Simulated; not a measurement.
**A computed series for hypothetical anti-perovskite Mg3SiO: response to strain**

Take Mg3SiO in the anti-perovskite structure (space group Pm-3m, No. 221; a = 4.2222 Å; a hypothetical phase, not in the database extracts checked) as the base. Axes: x, y, z lie along the cube axes.

Strains are applied to the cell and any free atomic positions relax; under biaxial strain the out-of-plane vector relaxes too.

Levels (PAW): PBE (420 eV, scalar-relativistic without spin-orbit coupling); PBEsol (420 eV, no SOC).

The base cell above is that of PBE; each level relaxes its own structures.

Notes on the quantities. energy relative to the base: free energy F.

```csv
case,"energy relative to the base, PBE","energy relative to the base, PBEsol"
"biaxial strain −2.03 %, plane normal [001], relaxed out of plane",+7.3 meV/atom,+7.6 meV/atom
isotropic strain +2.14 %,+15 meV/atom,…
uniaxial strain ε_xx = −5.75 %,+29 meV/atom,…
uniaxial strain ε_xx = −1.01 %,+0.8 meV/atom,+0.8 meV/atom
```

Question: What belongs in the blanks?

Answer: 
- isotropic strain +2.14 %, energy relative to the base, PBEsol: +15 meV/atom
- uniaxial strain ε_xx = −5.75 %, energy relative to the base, PBEsol: +30 meV/atom

The two levels differ by at most about 1.0 meV/atom. They put the cases in the same order.

Stability against distortions was not tested. All final runs are without spin polarisation.
